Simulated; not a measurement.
The boundary is one mirror-built cell; no search for the lowest one was made.

System: Σ11 (113) symmetric tilt boundary in fcc Al; relaxed on a coarser mesh with the in-plane cell held.

Zero-bias coherent transport, averaged over 0.1 eV about the Fermi level.

Values are means of three energies within 0.05 eV of the Fermi level, on a potential converged at a Fermi-Dirac width of 0.05 eV. Resistances leave out the leads' Sharvin resistance. Spin-orbit coupling is left out.

### Question
Compute, with PBE, the specific resistance of the junction and the share of channels that pass.

### Answer
AR = 0.28 × 10⁻¹⁵ Ω m²; 70 % of the channels of the narrower lead pass.
